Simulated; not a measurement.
Given:

```
Al2Ru
1.0
    0.00000     3.98778     4.38516
    2.36091     0.00000     4.38516
    2.36091     3.98778     0.00000
Al Ru
4 2
Direct
  0.07866   0.42134   0.07866
  0.42134   0.07866   0.42134
  0.17134   0.82866   0.17134
  0.82866   0.17134   0.82866
  0.75000   0.75000   0.75000
  0.50000   0.50000   0.50000
```

No spin polarisation.

Calculations: PBEsol/PAW, without spin-orbit coupling. Settings: 13×13×13 k-points, 0.05 eV Fermi–Dirac smearing.

What pressure (mean of the normal stresses, compression positive) does the calculation give?

-0.78 GPa.

Estimate the space group.

Fddd (No. 70).

The cells carry an imposed strain or load. No phonon test of stability was made. The cell was made from Al₂Ru (space group Fddd, No. 70; a cell from a computed database, its experimental status unchecked) by this change: uniaxial strain ε_xx = +0.44 %.
